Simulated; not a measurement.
**HgF2: energy against strain**

HgF2 (fluorite, Fm-3m, 14.160 Å³/atom and stress up to 0.01 GPa in the relaxed cell) under an equal strain ε in the (111) plane with the normal axis free, as in a coherent film. PBEsol in a plane-wave DFT program (PAW, default set), 420 eV, 10×10×10 Γ-centred mesh, Fermi-Dirac smearing 0.05 eV; ions are relaxed, or left where forces stay under 0.02 eV/Å, within the symmetry of each cell.

Here s stands for strain and y for E less E0.

```csv
strain (%),E less E0 (meV/atom)
-2.50,?
-1.25,0.60
-0.83,0.25
-0.42,0.06
0.00,0.00
0.42,0.05
0.83,0.21
1.25,0.39
```

Question: Fit y against s with a parabola, and predict the withheld value at s = -2.50.

Answer: Least squares gives y = 0.003 - 0.0618·s + 0.3171·s². Residuals (row less fit): 0.024, -0.023, -0.025, -0.003, 0.017, 0.040, -0.031; standard error 0.034 (degrees of freedom: 4). The quadratic coefficient over the volume, 0.3171 meV × 10⁴ × 0.1602 / 14.160 Å³, is the biaxial elastic modulus of this plane = 36 ± 2 GPa (± standard error of the fit, which holds the terms cut off). At the withheld row, y = 0.003 - 0.0618 × (-2.50) + 0.3171 × (-2.50)² = 2.139 meV/atom. The calculation gives 2.67 meV/atom, 0.531 meV/atom above the prediction (19.9 % of the range of y in the table). The row lies outside the fitted rows, so this is an extrapolation. From the scatter of the fitted rows alone, a prediction at this place has a standard error of 0.130 meV/atom, so the miss is 4.1 times that.

A polynomial of degree 3 through the 12 other runs of the series gives 2.68 there, so most of the miss is curvature that the fit leaves out. The start is a measured cell from the literature; how it stands against other phases or cation orders wasn't checked. Spin-orbit coupling is left out, which can shift these values for the heavy elements here. Rows are the converged runs of the series near zero and its far end, less any whose ions stayed unrelaxed beside relaxed ones; series whose fitted rows scatter by over a few per cent of the range, as at a crossing or softening among them, aren't shown in this form. Most that stay on the fit to the last digits aren't either.
